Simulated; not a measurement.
## A computed series for BN: pressure series

The parent structure is BN (space group P6_3/mmc, No. 194; a = 2.504 Å, c = 7.035 Å; layered, stacked along the Cartesian z axis).

Cell and atoms are relaxed at each pressure.

Level of theory: Kohn–Sham DFT with the PBEsol functional, run with PAW and 420 eV plane waves, without spin-orbit coupling.

Notes on the quantities. enthalpy: H = E + PV relative to the base's energy; band gap: an upper bound: an edge found on the path is not a true extremum; the base alone.

| case | enthalpy | band gap | density |
|---|---|---|---|
| base | – | 4.25 eV | 2.16 g/cm³ |
| pressure 0.7 GPa | +0.04 eV/atom | 4.18 eV | 2.26 g/cm³ |
| pressure 1.5 GPa | +0.09 eV/atom | 4.11 eV | 2.34 g/cm³ |
| pressure 3 GPa | +0.17 eV/atom | 4.03 eV | 2.44 g/cm³ |
| pressure 5 GPa | +0.27 eV/atom | 3.98 eV | 2.53 g/cm³ |
| pressure 10 GPa | +0.51 eV/atom | 3.90 eV | 2.71 g/cm³ |

From pressure 10 GPa on, the axis ratios lie over 15 % from the base's, so the cell there is far from its starting form. Load acts through the strain it causes; cell and atoms are relaxed under it. No phonon test of stability was made. Competing high-pressure phases were not computed. The base started in Pnma and relaxed to P6_3/mmc at this level. No dispersion term is included in the PBEsol runs.
